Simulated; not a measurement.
A structure of Cd(S,Se) alloy cell Cd8S7Se (wurtzite start) off equilibrium:

```
CELL_PARAMETERS angstrom
      8.46226     0.00000     0.00000
     -4.23113     7.32849    -0.00003
      0.00000    -0.00006    13.78404
ATOMIC_POSITIONS crystal
  Cd 0.16688 0.33376 0.00050
  Cd 0.16690 0.33381 0.50055
  Cd 0.17956 0.83943 0.00261
  Cd 0.16707 0.83317 0.50029
  Cd 0.66012 0.32024 0.99514
  Cd 0.66658 0.33317 0.50006
  Cd 0.65986 0.83943 0.00261
  Cd 0.66611 0.83317 0.50029
  Cd 0.32044 0.16064 0.25348
  Cd 0.33291 0.16677 0.74948
  Cd 0.33306 0.66613 0.25128
  Cd 0.33312 0.66624 0.74985
  Cd 0.84019 0.16064 0.25348
  Cd 0.83386 0.16677 0.74948
  Cd 0.83961 0.67922 0.25326
  Cd 0.83343 0.66686 0.74215
  S  0.16746 0.33491 0.18720
  S  0.16671 0.33342 0.68768
  S  0.16789 0.83274 0.18834
  S  0.16883 0.83436 0.68698
  Se 0.66648 0.33297 0.18898
  S  0.66561 0.33122 0.68703
  S  0.66486 0.83274 0.18834
  S  0.66553 0.83436 0.68698
  S  0.33283 0.16647 0.43912
  S  0.33053 0.16661 0.93638
  S  0.33329 0.66659 0.43792
  S  0.33253 0.66507 0.93702
  S  0.83364 0.16647 0.43912
  S  0.83608 0.16661 0.93638
  S  0.83355 0.66711 0.43908
  Se 0.83446 0.66892 0.93692
```

The numbers are results of PBE (plane waves to 420 eV, PAW), not measurements. Spin–orbit coupling is left out. Its k-point mesh 4×4×2, Fermi–Dirac width 0.01 eV.

### Question
What forces act on the atoms (eV/Å, in the order given), and what is the pressure?

### Answer
```csv
atom,Fx,Fy,Fz
Cd1,0.000,0.000,-0.021
Cd2,0.000,-0.006,-0.018
Cd3,-0.161,-0.081,-0.108
Cd4,0.018,0.016,-0.018
Cd5,0.000,0.204,0.053
Cd6,0.000,-0.027,-0.072
Cd7,0.161,-0.081,-0.108
Cd8,-0.018,0.016,-0.018
Cd9,0.167,0.086,-0.094
Cd10,-0.017,-0.013,-0.041
Cd11,0.000,0.010,-0.003
Cd12,0.000,0.004,-0.049
Cd13,-0.167,0.086,-0.094
Cd14,0.017,-0.013,-0.041
Cd15,0.000,-0.174,-0.145
Cd16,0.000,0.021,0.116
S17,0.000,-0.023,0.058
S18,0.000,0.021,0.044
S19,0.017,0.031,0.114
S20,0.031,-0.004,-0.017
Se21,0.000,-0.044,0.075
S22,0.000,-0.013,-0.025
S23,-0.017,0.031,0.114
S24,-0.031,-0.004,-0.017
S25,-0.055,-0.012,0.100
S26,-0.009,-0.036,-0.025
S27,0.000,-0.020,0.047
S28,0.000,0.024,0.049
S29,0.055,-0.012,0.100
S30,0.009,-0.036,-0.025
S31,0.000,0.044,0.101
Se32,0.000,0.005,-0.032
```

Pressure: -0.46 GPa.
